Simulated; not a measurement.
The parent structure is C in the diamond structure (space group Fd-3m, No. 227; a = 3.572 Å). Axes: x, y, z lie along the cube axes.

One thing is altered: biaxial strain +2.33 %, plane normal [110], relaxed out of plane (Cartesian); in-plane vectors clamped, the third vector and the atoms free.

Levels (PAW, earlier PAW set): PBE (420 eV, no SOC); HSE06+SOC (420 eV, with spin-orbit coupling).

The geometry is relaxed with PBE.

- PBE lowest conduction level above the VBM at special points: X 4.30 eV; T 4.50 eV; Γ 4.97 eV
- PBE valence-band top at Γ: 0.00, -0.02, -0.22 eV

With HSE06+SOC at the same geometry, the lowest conduction level above the VBM at special points goes from X 4.30 eV; T 4.50 eV; Γ 4.97 eV to X 5.43 eV; T 5.64 eV; Γ 6.31 eV; the valence-band top at Γ (three highest Kramers pairs, from the VBM) goes from 0.00, -0.02, -0.22 eV to 0.00, -0.01, -0.22 eV.

A biaxial case was relaxed in a doubled cell and then solved in the primitive one. Single points use the geometry relaxed with PBE. The hybrid gap comes from the SCF mesh plus the semilocal run's edge points and a few special points and is an upper bound. The spin-orbit shifts are approximate. The levels and masses belong to the bands next to the band gap. Whether these cells are dynamically stable was not tested. k-point labels follow each cell's own Brillouin zone.
